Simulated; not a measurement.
Effect of biaxial strain −1.67 %, plane normal [111], relaxed out of plane on NaCl

Start from NaCl in the rock salt structure (space group Fm-3m, No. 225; a = 5.696 Å). Axes: x, y, z lie along the cube axes.

Perturbation: compressive biaxial strain of 1.67 % in the plane normal to [111], as in epitaxy on a mismatched substrate; the out-of-plane cell vector and the atoms relax.

The values are results of PBE/PAW, without spin-orbit coupling, not measurements. Settings: 10×10×10 k-points, 0.05 eV Fermi–Dirac smearing.

Volume per atom: 22.62 Å³ (base 23.09 Å³)
Space group: R-3m (No. 166) (base Fm-3m (No. 225))
Shortest interatomic distance: 282.9 pm (base 284.8 pm)
Energy relative to the base (free energy F): +1.8 meV/atom
Pressure (mean of the normal stresses, compression positive): 0.52 GPa (base 0.00 GPa)
Band gap: 5.03 eV (base 5.00 eV)
Gap character: direct at Γ (base direct at Γ)
Electron mass: 0.40 mₑ (at Γ) (base 0.40 mₑ (at Γ))
Valence-band top at Γ (three highest levels, from the VBM): 0.00, 0.00, -0.11 eV (base 0.00, 0.00, 0.00 eV)
Out-of-plane strain: +1.29 %
Ratio −ε⊥/ε∥: 0.77
Mean in-plane stress (compression positive): +0.8 GPa

Final structure (turned so that z lies along the plane normal):

```yaml
crystal:
  lattice:
    - [3.96010, 0.00000, 0.00000]
    - [1.98005, 3.42954, 0.00000]
    - [1.98005, -1.14318, 3.33074]
  atoms:
    - { symbol: Na, position: [0.00000, 0.00000, 0.00000] }
    - { symbol: Cl, position: [0.00000, 0.50000, 0.50000] }
```

Effective masses come from finite differences of ±0.01 Å⁻¹. No phonon test of stability was made. k-point labels follow each cell's own Brillouin zone.
